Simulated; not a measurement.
Some atoms of an NVE trajectory of Li3OCl (antiperovskite; a metastable compound), cell Li81Cl27O27, started from the crystal [in the run: it stayed crystalline; mean temperature 721 K (target 700 K); density 1.92 g/cm³, volume +5 % from the start crystal's]; time step 1.5 fs, velocity Verlet. The numbers are results of PBE (plane waves, PAW), not measurements. On the run's last frame a denser k-mesh moved the forces by 0.002 eV/Å rms, the static pressure by -0.05 GPa and the free energy by -1 meV/atom, which is about how far such values are converged in k-points alone.

```tsv
atom	mass (u)	x y z (Å)	v (Å/fs)	F (eV/Å)
Li5	6.940	-0.41847 1.91199 2.10598	-0.011393 -0.003388 0.003221	0.6955 -0.1320 -0.2856
Cl7	35.450	0.22509 -0.03917 3.95935	-0.003522 0.007107 0.006118	-1.9732 0.2419 1.3412
Li8	6.940	1.76945 2.26835 4.22678	-0.005848 0.000098 0.008662	-0.1809 -0.7086 -0.5636
O11	15.999	1.95382 2.15547 10.20507	-0.007452 -0.008241 0.011827	-0.3539 -0.0813 -0.5473
Cl22	35.450	0.04754 3.83006 4.28829	-0.002445 -0.000079 -0.001756	-0.5537 0.2831 -0.6564
Li24	6.940	1.88121 4.00454 6.02411	0.000942 0.012034 0.001957	-0.0649 -0.6786 0.2081
Cl32	35.450	-0.08890 8.30489 -0.11519	-0.002539 -0.003560 0.001547	0.2801 -0.7442 0.2567
Li88	6.940	5.40068 9.93781 7.86479	-0.003932 -0.012675 0.007821	0.2363 -0.2259 0.1504
```

### Question
Give their positions one step later.

### Answer
x' = x + vΔt + FΔt²/(2m), with 1 eV/(Å·u) = 0.0096485 Å/fs².
| atom | x' y' z' (Å) |
|---|---|
| Li5 | -0.43447 1.90670 2.11037 |
| Cl7 | 0.21920 -0.02843 3.96893 |
| Li8 | 1.76040 2.26739 4.23889 |
| O11 | 1.94240 2.14305 10.22244 |
| Cl22 | 0.04370 3.83003 4.28545 |
| Li24 | 1.88252 4.02153 6.02737 |
| Cl32 | -0.09262 8.29932 -0.11279 |
| Li88 | 5.39515 9.91844 7.87676 |
